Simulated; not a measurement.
Zinc-blende CaO (model structure), treated with PBE (PAW).

Run with plane-wave cutoff 500 eV, 14×14×14 k mesh, Fermi–Dirac smearing 0.05 eV, scalar-relativistic PAW data made under PBE.

Cell (relaxed at this level):

```xyz
2
Lattice="0.0000 2.6216 2.6216 2.6216 0.0000 2.6216 2.6216 2.6216 0.0000" Properties=species:S:1:pos:R:3 pbc="T T T"
Ca     0.0000     0.0000     0.0000
O      1.3108     1.3108     1.3108
```

Question: What does this level give for the band gap?

Answer: 
* **band gap**: 3.28 eV (on the SCF k mesh)

Note: the relaxation could raise the start's symmetry but not lower it, so the cell can be a saddle point.

Computed values are for the static lattice.

It cost about 17 core-seconds (a rough figure) of CPU time.

A model structure was made by putting elements into a prototype or built by hand; it is no filed structure, need not be a known phase, and can be a saddle point held by its symmetry.
